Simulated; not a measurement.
Take BiOF (space group P4/nmm, No. 129; a = 3.737 Å, c = 6.163 Å) as the base.

Computed with PBEsol, PAW, 420 eV (scalar-relativistic without spin-orbit coupling).

Before the change:

```
Quantity                        Value
----------------------------  -------
Gap between the host's bands  3.17 eV
```

One thing is altered: 0.602 holes added to each cell, a density of 7.0×10^21 cm⁻³, with a uniform compensating background at fixed cell and a 300 K Fermi–Dirac width.

Predict the new gap between the host's bands.

The gap between the host's bands rises by 0.40 eV to 3.57 eV.

What happens to the Fermi level from band edge?

The Fermi level relative to the doped band's edge (positive inside the band; to 0.05 eV) amounts to +0.20 eV.

Predict the new largest internal atomic displacement.

The largest internal atomic displacement is 0.050 Å.

Charged cell with a jellium background: band edges are those of the host's band count, energies are not comparable with the neutral cell, and many-body gap narrowing is missing. With Bi present, leaving out spin-orbit coupling can change the band edges. Stability against distortions was not tested.
